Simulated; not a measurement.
System: fluorite HgF2. Method: r²SCAN+rVV10 (PAW).

Run with plane-wave cutoff 560 eV, 10×10×10 k mesh, Fermi–Dirac smearing 0.01 eV, scalar-relativistic PAW data made under PBE.

Computed at the level's own relaxed cell.

Task: Predict the volume per atom, equilibrium lattice constant a and bulk modulus B0.

Result: 
volume per atom: 14.02 Å³/atom
equilibrium lattice constant a: 5.520 Å
bulk modulus B0: 111 GPa

Spin–orbit coupling is not included; it can shift volumes and moduli of such heavy elements.

Static lattice: no zero-point or thermal effects.

It cost very roughly 80 core-seconds of CPU time.

The program is an electronic-structure code.
